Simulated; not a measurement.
Gap of rock salt CdSe, (001) cell, strained to MgSe (CdSe held in this type, which need not be the stable form; held in plane at the lattice of MgSe), on one geometry relaxed at PBE.

Values marked by level come from r2SCAN (plane waves to 500 eV, PAW); HSE06 (plane waves to 420 eV, PAW). Geometries and values that name no level are of the first. Spin–orbit coupling is left out. Its k-point mesh 8×8×5, Fermi–Dirac width 0.01 eV. HSE06 ran on meshes of its own (5×5×4); its edges and gaps are taken over the mesh and over extra points off it, mostly where PBE has its edges.

| level | gap (eV) |
|---|---|
| r2SCAN | ? |
| HSE06 | 0.04 |

Complete the blanks.


- r2SCAN, gap (eV): 0.00
